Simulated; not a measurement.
Band offsets of PbTiO3 less BaTiO3 at a (001) junction, both in the cubic perovskite type (BaTiO3 and PbTiO3 held in this type, which need not be the stable form; untilted and non-polar, as the cell's symmetry holds it, where a distortion can lie lower) on the lattice of BaTiO3, plain interfaces, from a 4/4 superlattice relaxed at PBE. Every level ran on that geometry; hybrids on coarser meshes.

Values marked by level come from PBE (plane waves to 420 eV, PAW); HSE06 (plane waves to 420 eV, PAW). Geometries and values that name no level are of the first. No spin–orbit coupling; the runs are not spin-polarised; with elements this heavy it can move edges by tenths of an eV. Its k-point mesh 6×6×1, Fermi–Dirac width 0.01 eV. HSE06 ran on meshes of its own (5×5×5, 4×4×1); its edges and gaps are taken over the mesh and over extra points off it, mostly where PBE has its edges.

```json
[
 {"level": "PBE", "valence offset (eV)": "+0.34", "conduction offset (eV)": "+0.12", "alignment": "type II"},
 {"level": "HSE06 edges, PBE line-up", "valence offset (eV)": "?", "conduction offset (eV)": "?", "alignment": "?"},
 {"level": "HSE06", "valence offset (eV)": "?", "conduction offset (eV)": "?", "alignment": "–"}
]
```

Problem. Complete the blanks.

Solution. 
- HSE06 edges, PBE line-up, valence offset (eV): +0.69
- HSE06 edges, PBE line-up, conduction offset (eV): +0.20
- HSE06 edges, PBE line-up, alignment: type II
- HSE06, valence offset (eV): +0.64
- HSE06, conduction offset (eV): +0.15

Against the last row, PBE's valence offset differs by -0.30 eV and its conduction offset by -0.03 eV (PBE less that row).
